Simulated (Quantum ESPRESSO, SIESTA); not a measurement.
A Quantum ESPRESSO input for a self-consistent single point of RuSi (P1, 8 atoms in the cell) (DFT, PBE, plane waves, GBRV 1.5 ultrasoft (PBE) pseudopotentials):

```fortran
&control
 calculation = 'scf'
 prefix = 'rusi'
 outdir = './tmp'
 pseudo_dir = './'
 tprnfor = .true.
 tstress = .true.
/
&system
 ibrav = 0
 nat = 8
 ntyp = 2
 ecutwfc = 40
 ecutrho = 320
 occupations = 'smearing'
 smearing = 'fd'
 degauss = 0.0036749
/
&electrons
 conv_thr = 1.0d-9
 mixing_beta = 0.7
/
ATOMIC_SPECIES
Si    28.0850  si_pbe_v1.uspp.F.UPF
Ru   101.0700  ru_pbe_v1.2.uspp.F.UPF
ATOMIC_POSITIONS crystal
Si    0.1730000000    0.3450090000    0.6643600000
Si    0.6561130000    0.1709180000    0.3449740000
Si    0.8358490000    0.8416110000    0.8272920000
Si    0.3435630000    0.6630550000    0.1625950000
Ru    0.8766750000    0.6259330000    0.3646930000
Ru    0.3712150000    0.8739410000    0.6372150000
Ru    0.1194780000    0.1051150000    0.1306680000
Ru    0.6241070000    0.3744170000    0.8682020000
K_POINTS automatic
7 7 7  0 0 0
CELL_PARAMETERS angstrom
   4.5961300000     0.0000000000     0.0000000000
   0.0000000000     4.5961300000     0.0000000000
   0.0000000000     0.0000000000     4.5961300000
```

**Question.** Translate this input to SIESTA.

**Answer.** This is the input that was run; spellings and numerical settings could be chosen otherwise.

```
# files in the folder: Si.psml Ru.psml (PseudoDojo PBE standard)
SystemName  RuSi
SystemLabel RuSi

NumberOfAtoms                8
NumberOfSpecies              2
%block ChemicalSpeciesLabel
  1 14 Si
  2 44 Ru
%endblock ChemicalSpeciesLabel
LatticeConstant              1.0 Ang
%block LatticeVectors
     4.596130000    0.000000000    0.000000000
     0.000000000    4.596130000    0.000000000
     0.000000000    0.000000000    4.596130000
%endblock LatticeVectors
AtomicCoordinatesFormat      Ang
%block AtomicCoordinatesAndAtomicSpecies
     0.795130490    1.585706215    3.053484927  1
     3.015580643    0.785561347    1.585545351  1
     3.841670664    3.868153565    3.802341580  1
     1.579060211    3.047486977    0.747307757  1
     4.029312268    2.876869439    1.676176438  2
     1.706152398    4.016746448    2.928722978  2
     0.549136420    0.483122205    0.600567115  2
     2.868476906    1.720869206    3.990369258  2
%endblock AtomicCoordinatesAndAtomicSpecies

XC.functional                GGA
XC.authors                   PBE
PAO.BasisSize                DZP
PAO.EnergyShift              0.01 Ry
MeshCutoff                   400 Ry
%block kgrid.MonkhorstPack
    7   0   0  0.0
    0   7   0  0.0
    0   0   7  0.0
%endblock kgrid.MonkhorstPack
OccupationFunction           FD
ElectronicTemperature        580.23 K

MaxSCFIterations             150
SCF.Mixer.Method             Pulay
SCF.Mixer.Weight             0.25
SCF.Mixer.History            8
SCF.DM.Tolerance             1.0E-05
Diag.ParallelOverK           true
WriteForces                  true
```

Basis settings and potentials, where a program has them, do not carry over. This input uses DFT, GGA PBE, numerical atomic orbitals DZP, PseudoDojo PBE standard norm-conserving potentials (rewritten from UPF to PSML).

The starting cell has typed, rounded lattice constants, without a prior relaxation at this level. Its lattice was rescaled by a random factor within 2.5 % of one. For this run, on top of that: atoms moved at random.
